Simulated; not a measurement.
Base system: Nb in the bcc (W type) structure (space group Im-3m, No. 229; a = 3.2484 Å; relaxed with 0.1 eV smearing). Axes: x, y, z lie along the cube axes.

Method: Kohn–Sham DFT with the LDA functional, run with PAW and 420 eV plane waves, no SOC.

Before the change:

The shortest interatomic distance comes out as 2.813 Å.

Perturbation: a pure shear with ε_xy = ε_yx = 0.0086, atoms relaxed at fixed cell.

Task: What does the calculation give for the stress and shortest interatomic distance after the change?

Result: The stress (xx, yy, zz, yz, xz, xy; compression positive) amounts to (0.0, 0.0, 0.1, 0.0, 0.0, -0.2) GPa; the shortest interatomic distance decreases by 0.016 Å, from 2.813 Å to 2.797 Å.

The cells carry an imposed strain or load. No phonon test of stability was made. All final runs are without spin polarisation.
